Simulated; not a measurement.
Take HfS2 in the CdI2 type structure (space group P-3m1, No. 164; a = 3.630 Å, c = 5.879 Å; layered, stacked along the Cartesian z axis) as the base.

Calculations: Kohn–Sham DFT with the r2SCAN+rVV10 functional, run with PAW and 500 eV plane waves, no spin-orbit coupling.

Base values:

| Item | Result |
|---|---|
| In-plane lattice parameter a | 3.630 Å |

One thing is altered: a free-standing slab of 2 layers (6 atoms, 3 a layer) is cut normal to the stacking axis, with 15 Å of vacuum and the in-plane cell relaxed.

**Question.** How does this affect the thickness between the outermost nuclei, excess energy per area of both faces and in-plane lattice parameter a?

**Answer.** The thickness between the outermost nuclei comes out as 8.78 Å; the excess energy per area of both faces (slab less bulk energy over the cell's area: twice a surface energy) amounts to 0.30 J/m²; the in-plane lattice parameter a is nearly the same (3.630 Å against 3.632 Å).

The excess energy carries the mismatch between the slab's and the bulk's meshes. Stability against distortions was not tested.
